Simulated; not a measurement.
Candidates (primitive cells; geometry: relaxed with this functional, without spin-orbit coupling):
A. Ca (Fm-3m), a = b = c = 3.8560 Å, α = β = γ = 60.00°
B. Rh (Fm-3m), a = b = c = 2.673 Å, α = β = γ = 60.00°
C. Cu (Fm-3m), a = 2.520 Å, b = 2.520 Å, c = 2.520 Å, α = 60.00°, β = 60.00°, γ = 60.00°
D. Au (Fm-3m), a = b = c = 2.887 Å, α = β = γ = 60.00°

Order them by resistivity at 300 K (lowest first) at the level PBEsol, DFPT electron-phonon coupling, linearised Boltzmann equation run with an electronic-structure code.

C (1.66 μΩ·cm), D (2.4 μΩ·cm), B (4.3 μΩ·cm), A (9.7 μΩ·cm)

Metals; harmonic phonons alone scatter; means over directions. Halving the electron mesh moves these values by up to 7 %; q meshes are mostly untested. Some of the runs warned that the eigensolver left states short of its tolerance. Spin-orbit coupling is left out.

The value for Ca is far above the measured one: real calcium conducts better than rhodium, so the order of A and B holds for these calculations only. Spin-orbit coupling is strongest in Au, the heaviest of the four.
